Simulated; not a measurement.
# CuI with two functionals, strain tensor (xx, yy, zz, yz, xz, xy) = (+1.61, −1.83, −1.98, +0.16, −0.02, +1.23) %

Take CuI in the zinc blende structure (space group F-43m, No. 216; a = 6.078 Å) as the base. Axes: x, y, z lie along the cube axes.

(Cell as relaxed with PBE.)

Levels (PAW, earlier PAW set): PBE (420 eV, no spin-orbit coupling); PBEsol (420 eV, no SOC).

Each level relaxes its own structure.

| base | PBE | PBEsol |
|---|---|---|
| volume per atom | 28.06 Å³ | 26.19 Å³ |
| lattice parameter a | 6.078 Å | 5.939 Å |
| band gap | 1.10 eV | 1.17 eV |

It is then changed as follows: the symmetric strain tensor [0.0161 0.0123 -0.0002; 0.0123 -0.0183 0.0016; -0.0002 0.0016 -0.0198]; the atoms relax in the strained cell.

```json
[
 {"quantity": "gap character", "PBE": "direct at Γ", "PBEsol": "(withheld)"},
 {"quantity": "largest internal atomic displacement", "PBE": "0.017 Å", "PBEsol": "(withheld)"},
 {"quantity": "shift of the gap caused by the change", "PBE": "+0.03 eV", "PBEsol": "(withheld)"},
 {"quantity": "energy relative to the base (free energy F)", "PBE": "+4.2 meV/atom", "PBEsol": "(withheld)"},
 {"quantity": "band gap", "PBE": "1.13 eV", "PBEsol": "(withheld)"}
]
```

Problem. Given the PBE results, estimate those of PBEsol.

Solution. 
- gap character, PBEsol: direct at Γ
- largest internal atomic displacement, PBEsol: 0.017 Å
- shift of the gap caused by the change, PBEsol: +0.03 eV
- energy relative to the base (free energy F), PBEsol: +4.6 meV/atom
- band gap, PBEsol: 1.20 eV

PBE's energy relative to the base lies 0.4 meV/atom below PBEsol's; PBE's band gap lies 0.07 eV below PBEsol's; the two agree on the gap character, largest internal atomic displacement and shift of the gap caused by the change. Neither level is exact; PBEsol is the comparison here, not a measurement.

With I present, leaving out spin-orbit coupling can change the band edges. No phonon test of stability was made. All final runs are without spin polarisation. Labels are those of the standard path for the cell's own space group.
